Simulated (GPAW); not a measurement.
A self-consistent single point of HfSi2 (Cmcm, 6 atoms in the cell) with GPAW.

Method: PBE, GPAW PAW datasets PBE (gpaw-data 1.0.1) (plane waves; GPAW).

The change in words: lattice scaled by 0.98. Reference geometry:
```yaml
crystal:
  lattice:
    - [1.84418, -7.37912, 0.00000]
    - [1.84418, 7.37912, 0.00000]
    - [0.00000, 0.00000, 3.69020]
  atoms:
    - { symbol: Hf, position: [0.89426, 0.10574, 0.25000] }
    - { symbol: Hf, position: [0.10574, 0.89426, 0.75000] }
    - { symbol: Si, position: [0.25021, 0.74979, 0.25000] }
    - { symbol: Si, position: [0.74979, 0.25021, 0.75000] }
    - { symbol: Si, position: [0.44717, 0.55283, 0.75000] }
    - { symbol: Si, position: [0.55283, 0.44717, 0.25000] }
```

Reference input (self-consistent single point, DFT PBE, plane waves, GPAW PAW datasets PBE (gpaw-data 1.0.1)): mode = pw; ecut = 600 eV; xc = PBE; kpts = 7 7 7; mesh shift (steps) = 0 0 0; occupations.name = methfessel-paxton; occupations.width = 0.136 eV; occupations.order = 0; nbands = -10; symmetry.symmorphic = false; symmetry.tolerance = 0.0005; maxiter = 120. This run's input differs from it in these lines:

```diff
@@ -5,11 +5,11 @@
 atoms = Atoms(['Hf', 'Hf', 'Si', 'Si', 'Si', 'Si'],
-              cell=[[1.844177, -7.379119, 0.000000],
-                    [1.844177, 7.379119, 0.000000],
-                    [0.000000, 0.000000, 3.690204]],
-              positions=[[1.844177, -5.818583, 0.922551],
-                         [1.844177, 5.818583, 2.767653],
-                         [1.844177, 3.686460, 0.922551],
-                         [1.844177, -3.686460, 2.767653],
-                         [1.844177, 0.779678, 2.767653],
-                         [1.844177, -0.779678, 0.922551]],
+              cell=[[1.807293, -7.231537, 0.000000],
+                    [1.807293, 7.231537, 0.000000],
+                    [0.000000, 0.000000, 3.616400]],
+              positions=[[1.807293, -5.702212, 0.904100],
+                         [1.807293, 5.702212, 2.712300],
+                         [1.807293, 3.612731, 0.904100],
+                         [1.807293, -3.612731, 2.712300],
+                         [1.807293, 0.764084, 2.712300],
+                         [1.807293, -0.764084, 0.904100]],
               pbc=True)
```

The program printed (abridged):

```
     iter     time        total  log10-change:
                         energy   eigst   dens
iter:   1 --:--:--   -39.870940
iter:   2 --:--:--   -39.937706   -0.99  -1.19
iter:   3 --:--:--   -39.865340   -1.21  -1.20
iter:   4 --:--:--   -40.040874   -1.44  -1.54
iter:   5 --:--:--   -39.965800   -1.18  -1.71
iter:   6 --:--:--   -39.966800   -1.54  -1.79
iter:   7 --:--:--   -39.919450   -3.12  -2.02
iter:   8 --:--:--   -39.904156   -2.98  -2.21
iter:   9 --:--:--   -39.906656c  -4.13  -2.43
iter:  10 --:--:--   -39.897345c  -2.64  -2.40
iter:  11 --:--:--   -39.897548c  -3.55  -3.27
iter:  12 --:--:--   -39.897485c  -4.90  -3.28
iter:  13 --:--:--   -39.897440c  -5.35  -3.37
iter:  14 --:--:--   -39.897436c  -6.28  -3.82
iter:  15 --:--:--   -39.897442c  -5.66  -3.94
iter:  16 --:--:--   -39.897436c  -6.60  -3.89
iter:  17 --:--:--   -39.897437c  -7.19  -3.99
iter:  18 --:--:--   -39.897438c  -6.63  -4.01c
iter:  19 --:--:--   -39.897435c  -6.60  -4.06c
iter:  20 --:--:--   -39.897435c  -7.50c -4.20c
Converged after 20 iterations.

Dipole moment: (0.000000, 0.000000, -0.000000) |e|*Ang

Energy contributions relative to reference atoms: (reference = -851317.607552)

Kinetic:        +57.720410
Potential:      -47.276037
External:        +0.000000
XC:             -49.311892
Entropy (-ST):   -0.010095
Local:           -1.024868
SIC:             +0.000000
--------------------------
Free energy:    -39.902482
Extrapolated:   -39.897435

Showing only first 2 kpts
 Kpt  Band  Eigenvalues  Occupancy
  0    18      8.08673    2.00000
  0    19     10.66791    1.04382
  0    20     11.79897    0.00000
  0    21     12.09494    0.00000

  1    18      9.02499    2.00000
  1    19     11.01679    0.00035
  1    20     11.36506    0.00000
  1    21     11.46980    0.00000

Fermi level: 10.67320

No gap
   [... lines left out ...]
  0 Hf    0.00000   -0.07834   -0.00000
  1 Hf    0.00000    0.07834    0.00000
  2 Si    0.00000    0.02784   -0.00000
  3 Si    0.00000   -0.02784    0.00000
  4 Si    0.00000    0.26398   -0.00000
  5 Si    0.00000   -0.26398    0.00000

Stress tensor:
    -0.047641    -0.000000     0.000000
    -0.000000    -0.039279     0.000000
     0.000000     0.000000    -0.045620
Stress (GPa, Voigt): [-7.6329 -6.2932 -7.3091  0.      0.     -0.    ]
```

The run converged in 20 iterations. GPAW prints stress with tension positive. Against the reference run the free energy rises by 14.7 meV/atom, the pressure goes from -1.83 to 7.08 GPa and the largest force goes from 0.115 to 0.264 eV/Å.

The starting cell comes from a database of computed structures (which also holds hypothetical and non-ambient phases and stackings), without a prior relaxation at this level. Its lattice was rescaled by a random factor within 2.5 % of one. For this run, on top of that: lattice scaled by 0.98. With a pressure of about 7 GPa the cell is away from its equilibrium volume at this level.

Cost on one core of a shared machine: roughly 6 min.
